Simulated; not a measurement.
We consider MgSe (P6₃mc, No. 186, 4 atoms in the cell; start mp-1018040; a measured phase of this formula has another space group), described by r²SCAN (PAW).

Numerical settings: plane-wave cutoff 560 eV, 12×12×6 k mesh (along the axes of the cell as run), Fermi–Dirac smearing 0.01 eV, scalar-relativistic PAW data made under PBE.

Cell (relaxed at this level):

Space group P6₃mc (No. 186); a = b = 4.222 Å, c = 6.815 Å, α = β = 90.00°, γ = 120.00°

| atom | site | symmetry | x | y | z |
|---|---|---|---|---|---|
| Mg | 2b | 3m. | 0.6667 | 0.3333 | 0.4982 |
| Se | 2b | 3m. | 0.3333 | 0.6667 | 0.3768 |

Task: Predict the band gap and bulk modulus B0.

Result: 
- band gap = 3.36 eV (on the SCF k mesh)
- bulk modulus B0 = 49.6 GPa

Note: the relaxation could not lower the start's symmetry, so the cell can be a saddle point above a distorted one; the bulk modulus is −V dP/dV from two relaxed cells at ±2 % in volume.

Spin–orbit coupling is not included.

The computed numbers hold no vibrational or temperature effects.

Cost on a shared machine: roughly 2.4 core-minutes.

A start named mp-… is a Materials Project structure, which need not be a measured phase.
